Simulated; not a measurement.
Density of states of Al (P6_3/mmc, 2 atoms in the cell).

```
CELL_PARAMETERS angstrom
      2.88852     0.00000     0.00000
     -1.44426     2.50153     0.00000
      0.00000     0.00000     4.68979
ATOMIC_POSITIONS crystal
  Al 0.33333 0.66667 0.25000
  Al 0.66667 0.33333 0.75000
```

Method: r2SCAN, default PAW files made with PBE (plane waves).

SCF settings: basis.ecutwfc = 500 eV; kpoints.mp_grid.grid = 13 13 7; hamiltonian.xc = r2scan; hamiltonian.pseudopotentials = {kind: paw} (the program's default PAW files); scf.occupations.method = gaussian; scf.occupations.width = 0.05 eV. Keys of the DOS step: output.dos.nscf_kmesh.grid = 20 20 11; output.dos.method = {smearing: {sigma: 0.02}} eV.

The starting cell was generated: these elements placed on a structure prototype, without a prior relaxation; it need not be a known phase or ordering of this composition. Its lattice was rescaled by a random factor within 2.5 % of one.

Total DOS (both spins), as means of the tabulated values in each energy bin; the zero is the program's Fermi level or highest filled level, and the curve is cut to this window:

```
E (eV) | states/eV/cell
    -7.80 | ################ 0.50
    -7.40 | ############# 0.39
    -7.00 | ################ 0.51
    -6.60 | ################## 0.56
    -6.20 | ############### 0.47
    -5.80 | #################### 0.61
    -5.40 | ################ 0.50
    -5.00 | ################### 0.58
    -4.60 | ####################### 0.70
    -4.20 | ######################## 0.73
    -3.80 | ################### 0.57
    -3.40 | #################### 0.60
    -3.00 | ################### 0.57
    -2.60 | ####################### 0.70
    -2.20 | ####################### 0.70
    -1.80 | ####################### 0.72
    -1.40 | ########################## 0.80
    -1.00 | ##################### 0.63
    -0.60 | ########################### 0.82
    -0.20 | ########################### 0.82
     0.20 | ########################## 0.81
     0.60 | ######################### 0.76
     1.00 | ############################## 0.92
```

Around zero the curve holds about 0.8 states/eV/cell. With a smearing of only 0.02 eV on this k-mesh, the small ups and downs from bin to bin are largely sampling noise; the general rise with energy is what to read from the curve.

Keys are those of the program.
